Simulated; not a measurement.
**A computed series for K3Sb: response to strain**

The parent structure is K3Sb (space group P6_3/mmc, No. 194).

```yaml
crystal:
  lattice:
    - [6.01479, 0.00000, 0.00000]
    - [-3.00740, 5.20897, 0.00000]
    - [0.00000, 0.00000, 10.67683]
  atoms:
    - { symbol: Sb, position: [0.33333, 0.66667, 0.25000] }
    - { symbol: Sb, position: [0.66667, 0.33333, 0.75000] }
    - { symbol: K, position: [0.00000, 0.00000, 0.25000] }
    - { symbol: K, position: [0.00000, 0.00000, 0.75000] }
    - { symbol: K, position: [0.33333, 0.66667, 0.58169] }
    - { symbol: K, position: [0.66667, 0.33333, 0.08169] }
    - { symbol: K, position: [0.33333, 0.66667, 0.91831] }
    - { symbol: K, position: [0.66667, 0.33333, 0.41831] }
```

Cartesian axes are those of the cell as printed.

Strains are applied to the cell and any free atomic positions relax; under biaxial strain the out-of-plane vector relaxes too.

The values are results of PBEsol, PAW, 420 eV (no SOC), not measurements.

Notes on the quantities. in-plane stress: mean in-plane stress (compression positive).

```csv
change,volume per atom,band gap,in-plane stress
base,41.81 Å³,0.43 eV,–
"biaxial strain +0.75 %, plane normal [001], relaxed out of plane",42.36 Å³,0.41 eV,-0.2 GPa
"biaxial strain +1.50 %, plane normal [001], relaxed out of plane",[?],[?],[?]
"biaxial strain +2.25 %, plane normal [001], relaxed out of plane",43.49 Å³,0.36 eV,-0.7 GPa
"biaxial strain +3.00 %, plane normal [001], relaxed out of plane",44.06 Å³,0.33 eV,-0.9 GPa
```

### Question
What belongs in the blanks?

### Answer

- biaxial strain +1.50 %, plane normal [001], relaxed out of plane, volume per atom: 42.92 Å³
- biaxial strain +1.50 %, plane normal [001], relaxed out of plane, band gap: 0.39 eV
- biaxial strain +1.50 %, plane normal [001], relaxed out of plane, in-plane stress: -0.5 GPa

Spin-orbit coupling, missing from the scalar runs, can matter with Sb. Stability against distortions was not tested.
